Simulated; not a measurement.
**Response to strain in MoN**

Start from MoN in the rock salt structure (space group Fm-3m, No. 225; a = 4.337 Å; a model cell, its experimental status unchecked; relaxed with 0.1 eV smearing). Axes: x, y, z lie along the cube axes.

Strains are applied to the cell and any free atomic positions relax; under biaxial strain the out-of-plane vector relaxes too.

Levels (PAW): PBE (420 eV, scalar-relativistic without spin-orbit coupling); PBEsol (420 eV, scalar-relativistic without spin-orbit coupling).

The base cell above is that of PBE; each level relaxes its own structures.

Notes on the quantities. energy relative to the base: free energy F.

```json
[
 {"case": "biaxial strain −1.26 %, plane normal [001], relaxed out of plane", "energy relative to the base, PBE": "+6.6 meV/atom", "energy relative to the base, PBEsol": "+7.3 meV/atom"},
 {"case": "biaxial strain +1.88 %, plane normal [001], relaxed out of plane", "energy relative to the base, PBE": "+13 meV/atom", "energy relative to the base, PBEsol": "+14 meV/atom"},
 {"case": "uniaxial strain ε_xx = −5.95 %", "energy relative to the base, PBE": "+85 meV/atom", "energy relative to the base, PBEsol": "+93 meV/atom"},
 {"case": "uniaxial strain ε_yy = +1.41 %", "energy relative to the base, PBE": "+3.3 meV/atom", "energy relative to the base, PBEsol": "+3.7 meV/atom"},
 {"case": "uniaxial strain ε_zz = +3.89 %", "energy relative to the base, PBE": "+22 meV/atom", "energy relative to the base, PBEsol": "+25 meV/atom"}
]
```

PBE lies below PBEsol in every row, by 0.3 meV/atom to 7.9 meV/atom. They put the cases in the same order.

Whether these cells are dynamically stable was not tested. The final runs are not spin-polarised. An odd electron count without spin: MoN.
